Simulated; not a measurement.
```
CELL_PARAMETERS angstrom
      3.21619     0.00000     0.00000
      0.00000     4.54849     0.00000
      0.00000     0.00000    12.83255
ATOMIC_POSITIONS crystal
  B  0.00000 0.99045 0.98881
  P  0.50000 0.24046 0.00708
  B  0.50000 0.48598 0.13074
  P  0.00000 0.73652 0.12266
  B  0.00000 0.98870 0.25058
  P  0.50000 0.23820 0.25369
  B  0.50000 0.48642 0.37765
  P  0.00000 0.73641 0.37765
  B  0.00000 0.98870 0.50471
  P  0.50000 0.23820 0.50160
  B  0.50000 0.48598 0.62455
  P  0.00000 0.73652 0.63263
  B  0.00000 0.99045 0.76648
  P  0.50000 0.24046 0.74821
  Al 0.50000 0.59390 0.87765
  N  0.00000 0.82265 0.87765
```

Calculation: PBE (plane waves to 420 eV, PAW). Scalar-relativistic, without spin–orbit coupling; PBE gaps are too small against experiment. Its k-point mesh 7×5×2, Fermi–Dirac width 0.01 eV.

Problem. This cell holds two materials in layers. Name them, and give its gap.

Solution. A (110) superlattice of 7 layers of BP and 1 of AlN (both in the zinc blende type), in-plane lattice that of BP; the cell holds B7P7Al1N1 (AlN held in this type, which need not be the stable form).
The strain of bulk AlN held on this lattice, in plane and along the normal comes out as +3.30 %, then -1.30 % and the PBE gap of the superlattice over the mesh and listed points off it is 1.21 eV.
